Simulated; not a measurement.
A periodic model of molten Ga28O42: The frame is taken from the liquid, at a set temperature of 2400 K (mean kinetic temperature of the stretch 2363 K), run with the CHGNet potential and a short-range wall. O atoms were pushed apart under 1.9 Å during the dynamics, to hinder bonds among them. The volume is set by the preparation, not predicted. It is a model cell: composition and starting density were chosen by hand, and all elements were melted together. Levels lie close to the Fermi energy in this frame, and no moments were tried. The stretch lasted under a few ps.

```yaml
crystal:
  lattice:
    - [9.85124, 0.00000, 0.00000]
    - [0.00000, 9.85124, 0.00000]
    - [0.00000, 0.00000, 9.85124]
  atoms:
    - { symbol: Ga, position: [0.04201, 0.43914, 0.90580] }
    - { symbol: Ga, position: [0.62659, 0.46924, 0.20772] }
    - { symbol: Ga, position: [0.01108, 0.62008, 0.69817] }
    - { symbol: Ga, position: [0.34554, 0.93190, 0.65887] }
    - { symbol: Ga, position: [0.27352, 0.94830, 0.35464] }
    - { symbol: Ga, position: [0.34363, 0.15539, 0.81710] }
    - { symbol: Ga, position: [0.62147, 0.93583, 0.75922] }
    - { symbol: Ga, position: [0.98035, 0.88282, 0.92311] }
    - { symbol: Ga, position: [0.79911, 0.87344, 0.28570] }
    - { symbol: Ga, position: [0.41905, 0.22321, 0.33075] }
    - { symbol: Ga, position: [0.25341, 0.70803, 0.06702] }
    - { symbol: Ga, position: [0.28356, 0.38942, 0.06302] }
    - { symbol: Ga, position: [0.43862, 0.70995, 0.89055] }
    - { symbol: Ga, position: [0.59338, 0.23195, 0.67171] }
    - { symbol: Ga, position: [0.53712, 0.91594, 0.33172] }
    - { symbol: Ga, position: [0.84103, 0.26705, 0.27229] }
    - { symbol: Ga, position: [0.60281, 0.47079, 0.47389] }
    - { symbol: Ga, position: [0.54449, 0.13659, 0.06084] }
    - { symbol: Ga, position: [0.73372, 0.48339, 0.82497] }
    - { symbol: Ga, position: [0.06916, 0.15240, 0.74404] }
    - { symbol: Ga, position: [0.75377, 0.69120, 0.55909] }
    - { symbol: Ga, position: [0.83912, 0.15515, 0.95365] }
    - { symbol: Ga, position: [0.32922, 0.54883, 0.33664] }
    - { symbol: Ga, position: [0.83611, 0.11523, 0.48707] }
    - { symbol: Ga, position: [0.04500, 0.88636, 0.56563] }
    - { symbol: Ga, position: [0.23719, 0.40231, 0.63884] }
    - { symbol: Ga, position: [0.11815, 0.26991, 0.37352] }
    - { symbol: Ga, position: [0.74159, 0.74625, 0.03932] }
    - { symbol: O, position: [0.53951, 0.29474, 0.19297] }
    - { symbol: O, position: [0.10186, 0.41932, 0.06516] }
    - { symbol: O, position: [0.84100, 0.26688, 0.07141] }
    - { symbol: O, position: [0.17963, 0.10083, 0.31993] }
    - { symbol: O, position: [0.28932, 0.75833, 0.25515] }
    - { symbol: O, position: [0.46556, 0.80157, 0.71864] }
    - { symbol: O, position: [0.74425, 0.41817, 0.35094] }
    - { symbol: O, position: [0.63300, 0.04406, 0.94497] }
    - { symbol: O, position: [0.89215, 0.55613, 0.86701] }
    - { symbol: O, position: [0.19556, 0.22349, 0.58785] }
    - { symbol: O, position: [0.64454, 0.55562, 0.64080] }
    - { symbol: O, position: [0.93567, 0.63243, 0.52728] }
    - { symbol: O, position: [0.00779, 0.80818, 0.73292] }
    - { symbol: O, position: [0.83473, 0.88404, 0.08562] }
    - { symbol: O, position: [0.25010, 0.39156, 0.28837] }
    - { symbol: O, position: [0.37452, 0.33656, 0.76077] }
    - { symbol: O, position: [0.42496, 0.95992, 0.46088] }
    - { symbol: O, position: [0.71670, 0.31161, 0.80019] }
    - { symbol: O, position: [0.52762, 0.31609, 0.51031] }
    - { symbol: O, position: [0.29960, 0.82558, 0.93300] }
    - { symbol: O, position: [0.75377, 0.54648, 0.10157] }
    - { symbol: O, position: [0.06492, 0.72647, 0.03965] }
    - { symbol: O, position: [0.95330, 0.07383, 0.62322] }
    - { symbol: O, position: [0.37612, 0.21651, 0.99500] }
    - { symbol: O, position: [0.50316, 0.52367, 0.31798] }
    - { symbol: O, position: [0.17897, 0.80619, 0.47380] }
    - { symbol: O, position: [0.47605, 0.06449, 0.73764] }
    - { symbol: O, position: [0.68800, 0.07088, 0.66238] }
    - { symbol: O, position: [0.17746, 0.55862, 0.74797] }
    - { symbol: O, position: [0.72440, 0.81555, 0.85910] }
    - { symbol: O, position: [0.91915, 0.96439, 0.38709] }
    - { symbol: O, position: [0.95021, 0.27033, 0.42035] }
    - { symbol: O, position: [0.32337, 0.54155, 0.52895] }
    - { symbol: O, position: [0.36715, 0.55289, 0.99240] }
    - { symbol: O, position: [0.60796, 0.57493, 0.92589] }
    - { symbol: O, position: [0.43059, 0.02180, 0.20234] }
    - { symbol: O, position: [0.64635, 0.79995, 0.47432] }
    - { symbol: O, position: [0.01347, 0.06793, 0.94895] }
    - { symbol: O, position: [0.96468, 0.29133, 0.84008] }
    - { symbol: O, position: [0.72868, 0.10287, 0.33099] }
    - { symbol: O, position: [0.64831, 0.81845, 0.20848] }
    - { symbol: O, position: [0.21530, 0.01626, 0.74107] }
```

All values below come from PBE, scalar-relativistic without spin-orbit coupling (plane waves to 420 eV, PAW). Sampling: the zone centre alone; Fermi-Dirac width 0.1 eV; no spin polarisation. One k-point is coarse where levels lie close to the Fermi energy, as here: forces can move by some tenths of an eV/Å on a denser mesh.

Q: What static pressure (without the ions' kinetic part) does the frame have on this sampling and cutoff?

A: 2.50 GPa

Q: Which atoms bear the largest forces, and how large is the r.m.s. force component?

A: O31 (9.39 eV/Å along [-0.07, 0.49, 0.87]), Ga22 (6.54 eV/Å along [-0.02, -0.61, -0.80]), Ga23 (5.65 eV/Å along [-0.43, 0.73, 0.54]), Ga28 (5.25 eV/Å along [-0.49, -0.81, -0.33]), O56 (5.11 eV/Å along [0.68, 0.25, -0.69]), O42 (4.90 eV/Å along [0.86, 0.50, 0.13]), Ga16 (4.32 eV/Å along [-0.67, 0.03, -0.74]), Ga18 (4.29 eV/Å along [-0.69, 0.36, 0.63]). The r.m.s. component is 1.78 eV/Å.
